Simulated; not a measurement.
Functionals compared on the (100) surface of beta Mo2N in its 1x1 cell (cut with top plane 4 Mo + 2 N, bottom plane 4 Mo + 2 N), outermost plane spacing 2.13 Å in the ideal cut, in the program (plane waves, PAW). The structure was relaxed with PBE; the other rows are single points on it, each with its references at the same level. Cutoff 420 eV (500 eV for r2SCAN).

Model: 36-atom slab, Mo24N12, 10.6 Å thick at the start, 9x5x1 mesh, Fermi-Dirac 0.1 eV, dipole correction, all atoms relaxed; symmetry of the start imposed; no spin, no spin-orbit, no U. These notes are the PBE run's.

| functional | surface energy (J/m²) | work function of the top face (eV) | rough cost of the single point |
|---|---|---|---|
| PBE | 1.88 | 4.00 | – |
| LDA | 2.46 | 4.36 | about 11 core-minutes (a rough figure) |
| PBEsol | 2.26 | 4.12 | roughly 12 core-minutes |
| RPBE | 1.64 | 3.83 | around 11 core-minutes (rough) |
| r2SCAN | 2.03 | 3.97 | around 23 core-minutes (rough) |

The program is a quantum-chemistry and plane-wave code.
